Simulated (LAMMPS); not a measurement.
MD from the melt across the composition of CdSe (zinc blende) with a share x of Cd sites Hg; each row has its own temperature.

All values are model results, not measurements: classical MD, pair style sw, file CdTeZnSeHgS0.sw; code LAMMPS.

```csv
x,volume,state,enthalpy,self-diffusion coefficient of Hg (not corrected for cell size),T (K)
0.25,30.67 ± 0.06 Å³/atom,liquid,-1.627 ± 0.006 eV/atom,(9.1 ± 0.3) × 10^-6 cm²/s,1320
0.5,30.42 ± 0.04 Å³/atom,liquid,-1.490 ± 0.003 eV/atom,(1.23 ± 0.03) × 10^-5 cm²/s,1210
0.75,29.77 ± 0.03 Å³/atom,liquid,-1.3579 ± 0.0009 eV/atom,(1.76 ± 0.10) × 10^-5 cm²/s,1100
```

Caution (rows 0.25; 0.5): enthalpy drifts during the constant-pressure average: a transition or slow ageing; fluctuation values are void.

Caution: a run this short can hold a crystal over, or a liquid under, the potential's own melting point, which these runs don't give.

Caution: the real compound melts congruently only under the pressure of its own vapour and loses its more volatile element when open.

States go by the mean squared displacement: a species diffuses where it passes 1.5 Å², still rises and gives D over 1e-6 cm²/s; a crystal has left its structure where atoms lie 0.35 Å off their sites on average or a cubic box changes its shape by 3 %, or the axial ratios of another lie 8 % off the starting cell's, which the potential's own relaxation can also do.

Errors of D are the spread over four groups of atoms in one short run; a floor of about 5 %, a picked value, is safer.

Uncertainties are statistical and leave out the potential's own error.
